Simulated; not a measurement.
Abridged output:

```
Relaxation: its limit of steps is 60 (relax.max_steps)
Pseudopotential: O, paw, valence charge 6
Pseudopotential: Li, paw, valence charge 3
Crystal: 3 atoms, lattice volume = 27.929 Å³
Basis set: ecut = 420 eV, 539 PW (Γ), exchange–correlation on 48×48×48 points (8 copies of the dense FFT grid, shifted against one another)
Bands: 10, of which v1, the nominal top of the filled ones, is band 6 counted from 1 (5 counted from 0)
Symmetry: 12 space group operations
k-points: 162 of 1440
Functional: x = pbe(κ = 0.804, μ = 0.2195149727645171), c = pbe(β = 0.06672455060314922)
SCF iter   1: F=—  HF=-979.982605 eV  |F-HF|=—  |Δ(HF+E_count)|=         —  Δρ=1.99e-3  dr2=1.22e-3  ethr=1.77e-3  ⟨swp⟩=4.9  Hψ=9068  notcnv=0
SCF iter   2: F=—  HF=-979.982636 eV  |F-HF|=—  |Δ(HF+E_count)|=   3.07e-5  Δρ=5.09e-4  dr2=7.20e-5  ethr=1.02e-5  ⟨swp⟩=1.8  Hψ=3307  notcnv=0
SCF 1 converged in 6 iterations: F = -979.982673 eV  dr2 = 2.34e-11
relax step   1: F+E_penalty+E_count = -979.98267331 eV  Δ(F+E_penalty+E_count) = +0.000e0 eV  max|allowed force component| = 4.707e-5 eV/Å  Δτ_max = 0.0000 Å  P = -0.002 GPa  Ω = 27.929 Å³  (6 SCF iters, dr2 threshold 1.00e-7 eV, accepted)
[... steps 2 to 11 left out ...]
relax step  12: F+E_penalty+E_count = -979.97869759 eV  Δ(F+E_penalty+E_count) = -9.448e-5 eV  max|allowed force component| = 5.232e-5 eV/Å  Δτ_max = 0.0000 Å  P = -0.995 GPa  Ω = 29.155 Å³  stress off target by 1.41e-2 GPa  SCF on the basis re-selected at this cell (its energy is not comparable with the rows above)  (5 SCF iters)
SCF converged after 5 iterations
Free energy (F): -979.978698 eV
Internal energy: -979.978698 eV  (E = F + TS)
E sigma→0 (E₀):  -979.978698 eV
Fermi energy:    3.381843 eV
  E_disp       = -0.664862  (pairwise vdW)
--- Forces (eV/Å), atoms counted from 1 ---
  atom   1  O      0.00000000     0.00000000     0.00000000
  atom   2  Li     0.00000000    -0.00000000     0.00005232
  atom   3  Li    -0.00000000     0.00000000    -0.00005232
--- Stress (GPa, compression-positive) ---
       -0.999352       0.000000      -0.000000
        0.000000      -0.999352       0.000000
       -0.000000       0.000000      -0.985893
  P = ⅓ Tr σ = -0.9949 GPa (-9.949 kbar)
--- Relaxed structure (9 steps of the walk, 8 accepted, 3 SCFs on fresh bases) ---
  cell:  # Å, volume = 29.1546 Å³
    - [3.0678592272331, 0.0, 0.0]
    - [-1.53392961361655, 2.6568440260183612, -2.2377890482024947e-32]
    - [0.0, -2.928397384456693e-32, 3.5768949173621136]
  atoms:
    - { symbol: O, position: [-4.0969674056990826e-36, 1.5681315569173392e-35, -1.6472184286297693e-83] }
    - { symbol: Li, position: [0.33333333333333326, 0.6666666666666665, 0.18975718337304667] }
    - { symbol: Li, position: [0.6666666666666665, 0.33333333333333326, 0.8102428166269533] }
```

**Question.** What was computed, and what are the main results?

**Answer.** Li2O in the anti-CdI2 type structure (space group P-3m1, No. 164), a hypothetical form (at ambient conditions Li2O is antifluorite), 3 atoms in the cell. Cell and atoms were relaxed to a target pressure of -1 GPa, that is under tension, with PBE-D3(BJ) (PAW, no spin-orbit coupling). The last SCF converged to F = -979.978698 eV, or -326.6596 eV per atom, at a pressure of -0.99 GPa. The total energy compares only with runs of the same code, potentials and settings.

No symmetry-breaking start was tried, so stability is untested.

Keys are those of the program.
